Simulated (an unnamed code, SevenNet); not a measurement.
For PbI₂ (R-3m, No. 166), the machine-learned potential SevenNet-l3i5 (trained on PBE and PBE+U data) gives:

```
Item                              Result
------------------------------  --------
equilibrium lattice constant a   4.679 Å
c axis length                   23.538 Å
```

Task: What does PBE-D3(BJ) (unnamed code, PAW) give for the same quantities?

Result: 
- lattice constant a: 4.552 Å (drops by 2.7 %)
- lattice parameter c: 21.177 Å (shrinks by 10 %)

Changes are worked out from the printed values.

Unless a cell is named, each level is at its own relaxed cell (SevenNet-l3i5 49.58, PBE-D3(BJ) 42.22 Å³/atom).

Levels without +SOC leave out spin–orbit coupling, which shifts energies and cells of such heavy elements.

The unnamed code's density-functional and Hartree–Fock values are scalar-relativistic unless marked +SOC, with PAW data made under PBE.
